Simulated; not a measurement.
Bader charge (e) of the atoms of the slab's upper half, from the top down, for a constructed model of the (110) surface of bcc Fe, ferromagnetic, a pseudomorphic layer of Co in the host's stacking (bottom of the slab: a bare face, its two planes held).

The numbers are results of PBE (plane waves to 420 eV, PAW), not measurements.

Set-up: 7 atoms, 12.3 Å thick at the start; mesh 16x16x1; 0.1 eV smearing; dipole correction on; 2 atoms held, the rest relaxed; start symmetry kept, larger cells not searched; spin-polarised, ending with about 15.7 μB a cell; orders that need a larger cell were not tried, no spin-orbit, no U. It is one candidate, not shown to be the stable structure of the face.

```
atom  depth (Å)  Bader charge (e)
----  ---------  ----------------
Co7        0.00             -0.08
Fe6        1.94              0.08
Fe5        3.98              0.00
Fe4        5.98              0.00
```
